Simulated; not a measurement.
Base system: Cu in the fcc (Cu type) structure (space group Fm-3m, No. 225; a = 3.630 Å; relaxed with 0.1 eV smearing). Axes: x, y, z lie along the cube axes.

The values are results of PBE, spin-orbit coupling left out, not measurements.

Now apply this change: a pure shear with ε_xy = ε_yx = 0.0143; the atoms relax in the strained cell.

**Question.** Predict the stress tensor and what it implies for the stiffness.

**Answer.** Stress of the strained cell less that of the base (GPa, compression positive):
```
    0.2    -2.3     0.0
   -2.3     0.2     0.0
    0.0     0.0     0.0
```

Then −Δσ/γ with γ = 2ε = 0.0286 gives secant stiffness values (nonlinear terms included at this strain): C66 ≈ 79 GPa.

Stability against distortions was not tested. All final runs are without spin polarisation.
